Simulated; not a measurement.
Consider VN in the rock salt structure (space group Fm-3m, No. 225; a = 4.1029 Å; weakly magnetic (sensitive to the mesh)).

All numbers come from plane-wave PAW DFT at the r2SCAN level (unnamed code 500 eV), without spin-orbit coupling.

Base values:

```
Property          Result
---------------  -------
Volume per atom  8.63 Å³
Band gap            zero
```

Perturbation: every V is replaced by Nb, then cell and atoms are relaxed.

Question: Predict the new volume per atom and band gap.

Answer: The volume per atom goes up by 2.10 Å³ to 10.73 Å³; the band gap remains zero.

Other magnetic orders, which the real material may have, were not ruled out. No phonon test of stability was made. Seeded moments were not kept for the base. Spin-polarised in the final run: base; the other runs are not.
